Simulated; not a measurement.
Step 5 of the relaxation of Al on the Hf site + 1 H in monoclinic HfO2, charge 0: positions (Å) and forces (eV/Å). These are PBE, PAW (plane waves to 420 eV) values and carry that method's errors. 2×2×2 shifted k-points, no spin polarisation. The relaxation began from host sites, with small random moves. Other starts of this defect can end lower.

```
97
Lattice="10.3230 0.0000 0.0034 0.0000 10.4240 0.0000 -1.8001 0.0000 10.5525" Properties=species:S:1:pos:R:3:forces:R:3 pbc="T T T"
Al     1.0370     0.4505     1.1707    0.0716   -0.0918   -0.3922
Hf     0.7905     2.4017     3.7662    0.0044   -0.0882   -0.0351
Hf     3.4498     2.7928     1.5472   -0.0452   -0.0255    0.0797
Hf     3.0442     5.0013     4.1740   -0.0285    0.0051   -0.0408
O     -0.4235     0.9148     4.5024   -0.0147   -0.0086    0.0191
O      0.0471     1.7465     1.8724   -0.0776    0.0489    0.0836
O      1.4585     3.8844     5.1633   -0.0229    0.0175   -0.0014
O      1.8931     3.9835     2.5246    0.0225    0.0742   -0.0162
O      2.3576     1.3498     2.8226    0.1289    0.0099    0.1541
O      2.7332     1.2516     0.2239   -0.0452   -0.1290    0.0037
O      4.2340     3.5047     3.4427    0.0236    0.0094   -0.0120
O      4.6868     4.3061     0.8052    0.0230    0.0213   -0.0268
Hf     0.3387     0.2234     6.3844    0.0202    0.0124   -0.0406
Hf    -0.1314     2.3479     9.0693    0.0391    0.0998   -0.0239
Hf     2.5806     2.8348     6.8321    0.0612    0.0227   -0.0311
Hf     2.1415     4.9725     9.4605   -0.0067    0.0144    0.0908
O     -1.3266     0.9234     9.8643   -0.0322   -0.0190    0.0891
O     -0.8715     1.6793     7.1590   -0.0138   -0.0131    0.0051
O      0.5529     3.8406    10.4403    0.0034   -0.0636   -0.0241
O      1.0019     3.9467     7.7954   -0.0222   -0.0523    0.0285
O      1.4756     1.2791     8.0824    0.0036   -0.0561    0.0611
O      1.9236     1.3390     5.4334   -0.0502    0.0494    0.0682
O      3.3507     3.5002     8.7172    0.0108   -0.0144   -0.0123
O      3.7854     4.3261     6.0759    0.0006   -0.0106    0.0276
Hf     1.2459     5.4309     1.0951    0.0852   -0.0357    0.0509
Hf     0.7833     7.6081     3.7108    0.0455   -0.0046    0.0444
Hf     3.5353     8.0109     1.5530    0.0177    0.0778    0.1129
Hf     3.0187    10.2492     4.1198    0.0045   -0.0477   -0.0785
O     -0.3949     6.1160     4.4549   -0.0155   -0.0135   -0.0229
O      0.0535     6.9396     1.8100   -0.0075    0.0482   -0.0466
O      1.4570     9.1031     5.0761    0.0032    0.0215   -0.0193
O      1.8789     9.2965     2.2730    0.1082    0.0455    0.1363
O      2.3861     6.5193     2.7547   -0.0013    0.0081    0.0017
O      2.8300     6.5255     0.1143    0.0195   -0.0886   -0.0089
O      4.2035     8.7012     3.4310   -0.0476    0.0508    0.0065
O      4.6968     9.5124     0.7842   -0.1387   -0.0512   -0.0894
Hf     0.3641     5.4165     6.3550    0.0582   -0.0092   -0.0310
Hf    -0.1313     7.5012     8.9236    0.0373   -0.1735   -0.1264
Hf     2.5977     8.0596     6.7899    0.0545    0.0235   -0.0123
Hf     2.1341    10.2294     9.4702    0.0657    0.0836    0.0663
O     -1.3058     6.0665     9.7314    0.0026    0.0501   -0.0320
O     -0.8822     6.8951     7.0741   -0.0022    0.0143   -0.0042
O      0.5262     8.9652    10.3269   -0.6303    0.1409    0.8725
O      1.0057     9.1504     7.7638    0.0105    0.0367    0.0119
O      1.4875     6.4554     8.0063   -0.0404    0.0373    0.0043
O      1.9310     6.5691     5.3837    0.0130    0.0051    0.0165
O      3.3322     8.7288     8.7137    0.0066   -0.0065   -0.0080
O      3.7799     9.5469     6.0539   -0.0297   -0.0276    0.0157
Hf     6.4031     0.2289     1.1089    0.0743    0.0748    0.0018
Hf     5.9502     2.3956     3.7388   -0.0100    0.0075    0.0291
Hf     8.6553     2.8287     1.5512   -0.0177    0.0670   -0.0022
Hf     8.1931     5.0009     4.1729    0.0202   -0.0447   -0.0003
O      4.7509     0.8955     4.4699    0.0275    0.0199    0.0102
O      5.1964     1.7059     1.8452   -0.0338   -0.0140   -0.0189
O      6.6115     3.8815     5.1572   -0.0104   -0.0002   -0.0034
O      7.0551     3.9524     2.5193    0.0312   -0.0239   -0.0046
O      7.5405     1.2749     2.7674   -0.0211   -0.0225    0.0025
O      7.9783     1.3515     0.1333   -0.0635   -0.0372   -0.0144
O      9.3914     3.5136     3.4414   -0.0426    0.0573    0.0010
O      9.8398     4.3306     0.8042   -0.0052   -0.0028   -0.0103
Hf     5.4969     0.2254     6.3782   -0.0335   -0.0070    0.0026
Hf     5.0677     2.3812     9.0171    0.0074   -0.0125   -0.0143
Hf     7.7536     2.8269     6.8224   -0.0074    0.0342    0.0431
Hf     7.2800     4.9840     9.4535   -0.0261   -0.0312   -0.0163
O      3.8323     0.9036     9.7606   -0.0121    0.0013   -0.0095
O      4.3022     1.7127     7.1238    0.0084   -0.0053    0.0163
O      5.7033     3.8772    10.4297    0.0195    0.0011    0.0215
O      6.1580     3.9434     7.7917    0.0036    0.0078   -0.0071
O      6.6491     1.2656     8.0515    0.0007   -0.0242    0.0262
O      7.0881     1.3444     5.4058   -0.0238    0.0001    0.0133
O      8.4882     3.4893     8.7274    0.0062    0.0039   -0.0292
O      8.9606     4.3067     6.0696    0.0208   -0.0080   -0.0038
Hf     6.4167     5.4247     1.0961   -0.0396    0.0122   -0.0112
Hf     5.9692     7.6025     3.7425    0.0333   -0.0353   -0.0101
Hf     8.6855     8.0904     1.5247   -0.0607    0.0013    0.0492
Hf     8.1965    10.2162     4.1821   -0.0068   -0.0081    0.0064
O      4.7588     6.1143     4.4767   -0.0052    0.0131   -0.0005
O      5.2169     6.9158     1.8523    0.0355   -0.0276    0.0047
O      6.6043     9.0916     5.1517    0.0125    0.0053   -0.0078
O      7.0557     9.1663     2.5168   -0.0061    0.0151   -0.0359
O      7.5501     6.4872     2.7625   -0.0074    0.0288   -0.0009
O      7.9956     6.5668     0.1217    0.0057    0.0131    0.0055
O      9.3909     8.7179     3.4399    0.0059    0.0097   -0.0372
O      9.9131     9.6101     0.8514    0.0608   -0.0398   -0.0474
Hf     5.5031     5.4385     6.3770    0.0012   -0.0299    0.0171
Hf     5.0549     7.6071     9.0185   -0.0015    0.0062   -0.0428
Hf     7.7262     8.0525     6.8108   -0.0334    0.0169    0.0020
Hf     7.3416    10.2152     9.4874   -0.0055   -0.0268   -0.0543
O      3.8496     6.1133     9.7551    0.0016    0.0016    0.0034
O      4.3043     6.9354     7.1163   -0.0041    0.0204    0.0069
O      5.7534     9.0984    10.4394   -0.0016    0.0189   -0.0193
O      6.1598     9.1607     7.7883   -0.0271   -0.0154    0.0072
O      6.6354     6.4785     8.0374    0.0132   -0.0141   -0.0038
O      7.0895     6.5619     5.3970   -0.0024    0.0175    0.0090
O      8.5099     8.6973     8.7131   -0.0574    0.0705    0.0008
O      8.9513     9.5200     6.0733   -0.0020    0.0038   -0.0168
H      1.6852    -1.4107     0.5786    0.5078   -0.0949   -0.7720
```

The cell's energy here lies 0.34 eV above the relaxed end, reached after 17 steps.
